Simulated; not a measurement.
AlP under load (space group R3m), PBEsol with spin-orbit coupling, rigid bands. Condition of this run: uniaxial stress along [111] of 2 GPa (compression positive) (the target of the relaxation). Band gap 1.33 eV, N_c = 1.73e19 cm⁻³ and N_v = 1.91e19 cm⁻³ at 300 K, direction-averaged conductivity masses of 0.331 mₑ (electrons) and 0.511 mₑ (holes). Under this load holes are much lighter along [111] than across it. Take k_BT = 0.02585 eV.

Question: A film of it is 8 nm thick. Estimate the confinement energies in an infinite well.

Answer: ħ²π²/(2m t²) = 0.376 eV·nm²/(m/mₑ × t²) gives 17.8 meV for electrons and 11.5 meV for holes, so the gap would widen to about 1.36 eV. Finite barriers and nonparabolic bands lower this, and with several valleys or bands the heaviest mass along the normal sets the lowest level, not this average.

Question: What thermal injection velocity √(2k_BT/πm) limits a ballistic channel?

Answer: 9.35e6 cm/s for electrons and 7.53e6 cm/s for holes, a ratio of √(m_h/m_e) = 1.24, for dilute carriers and the averaged masses. For holes the true value depends strongly on the channel's direction.

Question: Find the intrinsic carrier density and the intrinsic Fermi level.

Answer: n_i = √(N_c N_v) exp(−E_g/2k_BT) = 1.82e19 × exp(−25.72) = 1.2e8 cm⁻³. The level lies (k_BT/2) ln(N_v/N_c) = 1 meV from mid-gap (positive towards the conduction band). Each 0.1 eV added to the gap lowers n_i by a factor of 6.9.

Rigid bands with the computed gap, which PBEsol puts well below the real one, so the real n_i is lower by orders of magnitude; masses take one relaxation time for all states.
